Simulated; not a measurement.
## fcc Al (1 1 1) on wurtzite GaN (0 0 1), 1 O added to 3 surface sites at each interface (film strained to the substrate, faces as cut)

A periodic stack without vacuum, fcc Al (1 1 1) on wurtzite GaN (0 0 1), 1 O added to 3 surface sites at each interface (film strained to the substrate, faces as cut): substrate slab Ga18N18, film Al16O2, surface cells [[-1, 1], [-1, -2]] and [[0, -2], [2, 0]], film strained by -2.5 and -2.5 %, faces Ga/N and Al/Al as cut (like faces can put a slab off its formula).

The start was prepared with a machine-learned potential, and the result is one local minimum, with the in-plane cell held and forces under 0.04 eV/Å; the film can end far from its bulk form.

Calculation: PBE (plane waves to 420 eV, PAW). Scalar-relativistic, without spin–orbit coupling; the runs are not spin-polarised; PBE gaps are too small against experiment. Its k-point mesh 6×6×1, Fermi–Dirac width 0.05 eV.

interface area: 26.9 Å²
period: 27.49 Å
gaps between the outermost planes at the two interfaces: -0.28 and 1.81 Å
Al–N contacts across the interfaces within 1.22 times the sum of covalent radii: 10, mean 1.92 Å
Al–Ga contacts across the interfaces within 1.22 times the sum of covalent radii: 2, mean 2.67 Å
estimate of the barrier: withheld, since the two interfaces are unlike
slope of the mean potential energy in the substrate: -10.5 MV/cm × e

```
CELL_PARAMETERS angstrom
      5.57352     0.00041    -0.10822
     -2.78641     4.82737     0.09073
      0.39586    -1.66914    27.47399
ATOMIC_POSITIONS crystal
  Ga 0.97079 0.35017 0.02744
  Ga 0.37519 0.06190 0.02684
  Ga 0.57593 0.67256 0.02774
  Ga 0.32299 0.38905 0.12407
  Ga 0.65624 0.05664 0.12431
  Ga 0.98964 0.72428 0.12174
  N  0.98575 0.38085 0.10160
  N  0.32213 0.05257 0.10055
  N  0.64897 0.71662 0.10126
  N  0.33613 0.41184 0.19665
  N  0.66914 0.07897 0.19683
  N  0.00290 0.74587 0.19548
  Ga 0.00695 0.42018 0.21852
  Ga 0.33889 0.08473 0.21881
  Ga 0.67420 0.75195 0.21857
  Ga 0.35735 0.44829 0.31409
  Ga 0.69064 0.11412 0.31375
  Ga 0.02322 0.78074 0.31378
  N  0.02008 0.44123 0.29149
  N  0.35288 0.10774 0.29168
  N  0.68635 0.77396 0.29143
  N  0.37079 0.47069 0.38737
  N  0.70367 0.13583 0.38673
  N  0.03597 0.80257 0.38642
  Ga 0.03853 0.47723 0.40912
  Ga 0.37301 0.13992 0.40883
  Ga 0.71082 0.81223 0.40962
  Ga 0.38867 0.50142 0.49704
  Ga 0.72160 0.17337 0.50670
  Ga 0.06295 0.84019 0.50883
  N  0.05209 0.49972 0.48222
  N  0.38420 0.16137 0.48167
  N  0.72470 0.83351 0.48341
  N  0.24945 0.39362 0.61893
  N  0.73125 0.21159 0.57527
  N  0.09430 0.86872 0.57960
  Al 0.01002 0.54386 0.60884
  Al 0.53031 0.67335 0.66047
  Al 0.90460 0.04150 0.60871
  Al 0.43190 0.16427 0.61406
  Al 0.30233 0.45999 0.74539
  Al 0.79852 0.45654 0.72430
  Al 0.30289 0.95464 0.72283
  Al 0.81956 0.97577 0.74184
  Al 0.64261 0.16405 0.82103
  Al 0.13851 0.15331 0.82854
  Al 0.65344 0.66059 0.82494
  Al 0.14517 0.66771 0.82207
  Al 0.97264 0.90959 0.96117
  Al 0.50800 0.86615 0.90485
  Al 0.01533 0.35796 0.91379
  Al 0.49167 0.35215 0.91303
  O  0.74196 0.46174 0.65632
  O  0.85730 0.56203 0.93319
```
